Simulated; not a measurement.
By PBEsol, the system below comes out a metal.

Given:

```yaml
crystal:
  lattice:
    - [2.82172, 0.00000, 0.00000]
    - [-1.41086, 2.44368, 0.00000]
    - [0.00000, 0.00000, 9.11763]
  atoms:
    - { symbol: Re, position: [0.00000, 0.00000, 0.00000] }
    - { symbol: Re, position: [0.00000, 0.00000, 0.50000] }
    - { symbol: Re, position: [0.33333, 0.66667, 0.25000] }
    - { symbol: Re, position: [0.66667, 0.33333, 0.75000] }
```

Space group of this cell: P6_3/mmc. The cell is strained (all lengths scaled by 1.02); by PBEsol its mean pressure is -25.5 GPa.

The current flows along the normal of the first two printed cell vectors, the (001) plane of the conventional cell. No spin-orbit coupling; the value is a mean over 0.1 eV about the Fermi level.

### Question
Compute, with PBEsol run with an electronic-structure code, the ballistic conductance per area.

### Answer
0.94 × 10¹⁵ S/m² for both spins.
